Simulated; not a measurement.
What biaxial strain +0.50 %, plane normal [001], relaxed out of plane does to BN

Take BN in the zinc blende structure (space group F-43m, No. 216; a = 3.625 Å) as the base. Axes: x, y, z lie along the cube axes.

Perturbation: tensile biaxial strain of 0.50 % in the plane normal to [001], as in epitaxy on a mismatched substrate; the out-of-plane cell vector and the atoms relax.

Level of theory: PBE/PAW, without spin-orbit coupling. Γ-centred 16×16×16 mesh, Fermi–Dirac width 0.05 eV.

```csv
quantity,base,changed,shift
volume per atom,5.95 Å³,6.00 Å³,+0.05 Å³
shortest interatomic distance,1.570 Å,1.574 Å,+0.004 Å
energy relative to the base (free energy F),0 meV/atom,+0.8 meV/atom,+0.8 meV/atom
"pressure (mean of the normal stresses, compression positive)",0.0 kbar,-28.6 kbar,-28.6 kbar
band gap,4.46 eV,4.33 eV,-0.135 eV
gap character,–,"indirect, Γ → M",–
smallest direct gap,8.79 eV,8.68 eV,-0.117 eV
electron mass,"0.91 mₑ along k, 0.30 mₑ across (at X)","0.91 mₑ along k, 0.30 mₑ across (at X)",–
hole mass,–,"0.50 mₑ out of plane, 0.53 mₑ in plane (at Γ)",–
"valence-band top at Γ (three highest levels, from the VBM)","0.00, 0.00, 0.00 eV","0.00, -0.07, -0.07 eV",–
"valley order (the lowest conduction-band minima on the path, energy above the VBM, named in the base's zone)",X along ⟨100⟩ 4.46 eV,X along [001] 4.33 eV; X along [100] 4.45 eV,–
out-of-plane strain,–,-0.22 %,–
mean in-plane stress (compression positive),–,-4.3 GPa,–
```

Effective masses come from finite differences of ±0.01 Å⁻¹. Along k means along the line from Γ to the band edge. Stability against distortions was not tested. k-point labels follow each cell's own Brillouin zone.
